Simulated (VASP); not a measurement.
**CdTe: transverse stress against strain**

CdTe (zinc blende, F-43m, 34.080 Å³/atom and stress up to 0.24 GPa in the relaxed cell, cube axes along x, y and z) under a strain ε along a cube axis (axis z), the other axes held. PBEsol in VASP (plane waves, PAW), 480 eV, 8×8×8 Γ-centred mesh, Gaussian smearing 0.05 eV; ions are relaxed, or left where forces stay under 0.02 eV/Å, within the symmetry of each cell. Stress is positive for a compressed cell.

Here s stands for strain and y for stress xx.

| strain (%) | stress xx (GPa) |
|---|---|
| -3.00 | ? |
| -1.50 | 0.82 |
| -1.00 | 0.62 |
| -0.50 | 0.43 |
| 0.00 | 0.24 |
| 0.50 | 0.06 |
| 1.00 | -0.11 |
| 1.50 | -0.28 |

**Question.** Using a straight line, estimate the missing y at s = -3.00 from the other rows, showing the fit.

**Answer.** Means: s 0, y 0.254. About the means, the sum of products is -2.5650 and the sum of squares of s is 7.0000; the slope is their ratio. Least squares gives y = 0.254 - 0.3664·s. Residuals (row less fit): 0.016, 0.000, -0.007, -0.014, -0.011, 0.002, 0.016; standard error 0.013 (degrees of freedom: 5). The slope gives the elastic constant C12 = 36.6 ± 0.5 GPa (± standard error of the fit, which holds the terms cut off). At the withheld row, y = 0.254 - 0.3664 × (-3.0) = 1.353 GPa. The calculation gives 1.46 GPa, 0.107 GPa above the prediction (6.1 % of the range of y in the table). The row lies outside the fitted rows, so this is an extrapolation. From the scatter of the fitted rows alone, a prediction at this place has a standard error of 0.021 GPa, so the miss is 5.1 times that.

A polynomial of degree 2 through the 12 other runs of the series gives 1.46 there, so most of the miss is curvature that the fit leaves out. Spin-orbit coupling is left out, which can shift these values for the heavy elements here. Rows are the converged runs of the series near zero and its far end, less any whose ions stayed unrelaxed beside relaxed ones; series whose fitted rows scatter by over a few per cent of the range, as at a crossing or softening among them, aren't shown in this form. Most that stay on the fit to the last digits aren't either.
